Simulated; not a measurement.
Defect: Mo vacancy in MoP (P-6m2), neutral cell. The step: one Mo atom jumps into the vacancy from a nearby Mo site; the atom moves 3.17 Å along (0.00, 0.00, -0.99) of the unit cell; the moving atom starts with neighbours 3 P at 2.41, 3 P at 2.49 Å and ends with 3 P at 2.41, 3 P at 2.49 Å. A PBE band (plane-wave PAW, a 2×2×2 k-point mesh shifted by half a step along c, 54 host sites, 38 SCF runs with any check of the saddle's order, static, no finite-size correction) gives a forward barrier of 5.89 eV. The saddle point's order was not checked, and it lies on a symmetry element of the cell, where a band can be held. Forms of the defect that were not tried may lie lower.

Single points at the band's start and saddle point can refine it. Rough cost of one point, in units of the band's mean SCF on the same machine:

```csv
Level,Cost of one point
"PBE, a 3×3×3 k-point mesh shifted by half a step along c",about 3
"r2SCAN at 500 eV, a 2×2×2 k-point mesh shifted by half a step along c",about 3
```

Question: Which of these move the barrier by more than 0.1 eV, and how far does each move it?

Answer: PBE, a 3×3×3 k-point mesh shifted by half a step along c: +0.15 eV; r2SCAN at 500 eV, a 2×2×2 k-point mesh shifted by half a step along c: +0.27 eV. Each functional is compared with PBE at the same k-points.

The program is an electronic-structure code.
